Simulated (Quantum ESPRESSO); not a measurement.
**A self-consistent single point of a (111) slab of CsPbBr3 (cut from a parent of space group no. 221; 10 atoms in the cell) with Quantum ESPRESSO**

Level of theory: PBEsol, GBRV 1.5 ultrasoft (PBESOL) pseudopotentials (plane waves; Quantum ESPRESSO 7.5).

Input:

```fortran
&control
 calculation = 'scf',
 prefix = 'scf',
 outdir = './tmp/',
 pseudo_dir = './',
 tprnfor = .true.,
 tefield = .true.,
 dipfield = .true.,
/
&system
 ibrav = 4,
 A = 8.286443994,
 C = 21.151600000,
 nat = 10,
 ntyp = 3,
 ecutwfc = 40,
 ecutrho = 200,
 occupations = 'smearing',
 smearing = 'gaussian',
 degauss = 0.019992,
 edir = 3,
 emaxpos = 0.970,
 eopreg = 0.05,
 eamp = 0.0,
/
&electrons
 conv_thr = 1.0d-10,
 mixing_beta = 0.2,
/
ATOMIC_SPECIES
Cs   132.9055  cs_pbesol_v1.uspp.F.UPF
Pb   207.2000  pb_pbesol_v1.uspp.F.UPF
Br    79.9040  br_pbesol_v1.4.uspp.F.UPF
ATOMIC_POSITIONS crystal
Cs    1.268698000    0.634349000    0.459407000
Cs    0.602031333    0.301015667    0.621778000
Pb    0.602031333    0.301015667    0.378222000
Pb    1.935364667    0.967682333    0.540593000
Br    0.768698000    0.634349000    0.459407000
Br    0.268698000    0.134349000    0.459407000
Br    0.768698000    0.134349000    0.459407000
Br    1.102031333    0.301015667    0.621778000
Br    1.602031333    0.801015667    0.621778000
Br    1.102031333    0.801015667    0.621778000
K_POINTS automatic
2 2 1  0 0 0
```

Log, with long lists cut:

```
     Presently no symmetry can be used with electric field
     G-vector sticks info
     --------------------
     sticks:   dense  smooth     PW     G-vecs:    dense   smooth      PW
     Sum        3403    2713    757               405437   290309   43561

     bravais-lattice index     =            4
     lattice parameter (alat)  =      15.6591  a.u.
     unit-cell volume          =    8488.0290 (a.u.)^3
     number of atoms/cell      =           10
     number of atomic types    =            3
     number of electrons       =        88.00
     number of Kohn-Sham states=           53
     kinetic-energy cutoff     =      40.0000  Ry
     charge density cutoff     =     200.0000  Ry
     scf convergence threshold =      1.0E-10
     mixing beta               =       0.2000
     number of iterations used =            8  plain     mixing
     Exchange-correlation= SLA  PW   PSX  PSC
                           (   1   4  10   8   0   0   0)

     crystal axes: (cart. coord. in units of alat)
               a(1) = (   1.000000   0.000000   0.000000 )
               a(2) = (  -0.500000   0.866025   0.000000 )
               a(3) = (   0.000000   0.000000   2.552555 )

     reciprocal axes: (cart. coord. in units 2 pi/alat)
               b(1) = (  1.000000  0.577350 -0.000000 )
               b(2) = (  0.000000  1.154701  0.000000 )
               b(3) = (  0.000000 -0.000000  0.391764 )

     ./cs_pbesol_v1.uspp.F.UPF
     Pseudo is Ultrasoft + core correction, Zval =  9.0
     Using radial grid of  905 points,  6 beta functions with:
     Q(r) pseudized with  6 coefficients,  rinner =    1.500   1.500   1.500
                                                       1.500   1.500

     ./pb_pbesol_v1.uspp.F.UPF
     Pseudo is Ultrasoft + core correction, Zval = 14.0
     Using radial grid of  899 points,  6 beta functions with:
     Q(r) pseudized with  6 coefficients,  rinner =    1.000   1.000   1.000
   [... lines left out ...]
         8        Br     tau(   8) = (   0.9515235   0.2606872   1.5871222  )
         9        Br     tau(   9) = (   1.2015235   0.6936999   1.5871222  )
        10        Br     tau(  10) = (   0.7015235   0.6936999   1.5871222  )

     number of k points=     4  Gaussian smearing, width (Ry)=  0.0200
                       cart. coord. in units 2pi/alat
        k(    1) = (   0.0000000   0.0000000   0.0000000), wk =   0.5000000
        k(    2) = (   0.0000000  -0.5773503   0.0000000), wk =   0.5000000
        k(    3) = (  -0.5000000  -0.2886751   0.0000000), wk =   0.5000000
        k(    4) = (  -0.5000000  -0.8660254   0.0000000), wk =   0.5000000

     Dense  grid:   405437 G-vectors     FFT dimensions: (  72,  72, 180)

     Smooth grid:   290309 G-vectors     FFT dimensions: (  64,  64, 162)

     Initial potential from superposition of free atoms

     starting charge      87.9202, renormalised to      88.0000

     negative rho (up, down):  3.817E-02 0.000E+00

     Adding external electric field

     Computed dipole along edir(3) :
        Dipole                0.0688 Ry au,          0.1748 Debye
        Dipole field          0.0001 Ry au,

        Potential amp.       -0.0077 Ry
        Total length         37.9722 bohr
     Self-consistent Calculation

     iteration #  1     ecut=    40.00 Ry     beta= 0.20
     Davidson diagonalization with overlap
     ethr =  1.00E-02,  avg # of iterations =  2.0

     negative rho (up, down):  3.734E-02 0.000E+00

     Adding external electric field

     Computed dipole along edir(3) :
        Dipole               -2.0185 Ry au,         -5.1305 Debye
        Dipole field         -0.0030 Ry au,

        Potential amp.        0.2269 Ry
        Total length         37.9722 bohr

     total energy              =    -697.25555259 Ry
     estimated scf accuracy    <       0.97491872 Ry

     iteration #  2     ecut=    40.00 Ry     beta= 0.20
     Davidson diagonalization with overlap
     ethr =  1.11E-03,  avg # of iterations =  2.0

     negative rho (up, down):  3.703E-02 0.000E+00

     Adding external electric field

     Computed dipole along edir(3) :
        Dipole               -2.3372 Ry au,         -5.9407 Debye
        Dipole field         -0.0035 Ry au,

        Potential amp.        0.2628 Ry
   [... lines left out ...]

     iteration # 27     ecut=    40.00 Ry     beta= 0.20
     Davidson diagonalization with overlap
     ethr =  1.02E-12,  avg # of iterations =  4.0

     negative rho (up, down):  3.872E-02 0.000E+00

     Adding external electric field

     Computed dipole along edir(3) :
        Dipole               -1.9793 Ry au,         -5.0309 Debye
        Dipole field         -0.0029 Ry au,

        Potential amp.        0.2225 Ry
        Total length         37.9722 bohr

     total energy              =    -697.36665647 Ry
     estimated scf accuracy    <          2.8E-10 Ry

     iteration # 28     ecut=    40.00 Ry     beta= 0.20
     Davidson diagonalization with overlap
     ethr =  3.22E-13,  avg # of iterations =  9.2

     negative rho (up, down):  3.873E-02 0.000E+00

     Adding external electric field

     Computed dipole along edir(3) :
        Dipole               -1.9793 Ry au,         -5.0309 Debye
        Dipole field         -0.0029 Ry au,

        Potential amp.        0.2225 Ry
        Total length         37.9722 bohr
     End of self-consistent calculation

          k = 0.0000 0.0000 0.0000 ( 36261 PWs)   bands (ev):

   -23.7806 -22.5976 -19.8675 -19.8675 -19.8273 -19.8273 -19.8122 -18.0502
   -18.0502 -17.9242 -17.9242 -17.9052 -16.9524 -16.5652 -16.5652 -14.7733
   -14.5118 -14.5118 -11.0333 -10.5503 -10.5503 -10.5331  -9.4347  -9.3219
    -9.3219  -9.2184  -5.9051  -5.9051  -5.4981  -4.7923  -4.7923  -4.4736
    -4.2121  -4.1319  -4.1319  -3.2835  -3.2835  -3.0841  -2.7576  -2.7576
    -2.5434  -2.1959  -2.0656  -2.0656  -0.8553  -0.8553  -0.6522   0.6553
     1.2488   2.1231   2.2583   2.2583   2.3701

          k = 0.0000-0.5774 0.0000 ( 36292 PWs)   bands (ev):

   -23.7805 -22.5975 -19.8676 -19.8675 -19.8273 -19.8273 -19.8122 -18.0559
   -18.0501 -17.9243 -17.9242 -17.9052 -16.8295 -16.6989 -16.5660 -14.7261
   -14.5659 -14.5125 -10.8959 -10.5408 -10.5347 -10.5241  -9.4341  -9.4092
    -9.3138  -9.2994  -5.8289  -5.4812  -5.4484  -4.9036  -4.7055  -4.6711
    -4.6396  -4.5559  -4.1638  -3.3183  -3.1211  -2.9123  -2.7541  -2.6033
    -2.5672  -2.5485  -2.3012  -2.1082  -0.7419  -0.6981  -0.5683   1.3226
     1.5543   1.9683   2.1836   2.2637   2.3372

   [... 2 blocks of this kind left out ...]

     the Fermi energy is    -1.4514 ev

!    total energy              =    -697.36665648 Ry
     estimated scf accuracy    <          6.5E-11 Ry
     smearing contrib. (-TS)   =      -0.00012165 Ry
     internal energy E=F+TS    =    -697.36653484 Ry

     The total energy is F=E-TS. E is the sum of the following terms:
     one-electron contribution =   -1630.12854132 Ry
     hartree contribution      =     835.90131005 Ry
     xc contribution           =    -303.90690301 Ry
     ewald contribution        =     400.76179931 Ry
     electric field correction =       0.00580013 Ry

     convergence has been achieved in  28 iterations

     negative rho (up, down):  3.873E-02 0.000E+00

     Forces acting on atoms (cartesian axes, Ry/au):

     atom    1 type  1   force =    -0.00000010   -0.00000015    0.03359976
     atom    2 type  1   force =    -0.00000004    0.00000020    0.00256281
     atom    3 type  2   force =     0.00000014    0.00000047    0.07283946
     atom    4 type  2   force =     0.00000044    0.00000005    0.10078079
     atom    5 type  3   force =    -0.00000019   -0.04334609   -0.04057237
     atom    6 type  3   force =     0.03753888    0.02167310   -0.04057150
     atom    7 type  3   force =    -0.03753917    0.02167297   -0.04057188
     atom    8 type  3   force =    -0.00000012   -0.01730218   -0.02935563
     atom    9 type  3   force =     0.01498397    0.00865099   -0.02935562
     atom   10 type  3   force =    -0.01498383    0.00865066   -0.02935581

     Total force =     0.175089     Total SCF correction =     0.000028

   JOB DONE.
```

The run converged in 28 iterations.

The starting cell comes from a database of computed structures (which also holds hypothetical and non-ambient phases and stackings), without a prior relaxation at this level. The slab is cut from that crystal, and its faces are unrelaxed. Its lattice was rescaled in the plane by a random factor within 2.5 % of one. Spin polarisation is off, though cut faces can carry moments; a gap of a slab can lie between surface states. Forces in this geometry exceed 1 eV/Å.

Cost on one core of a shared machine: roughly 10 min.
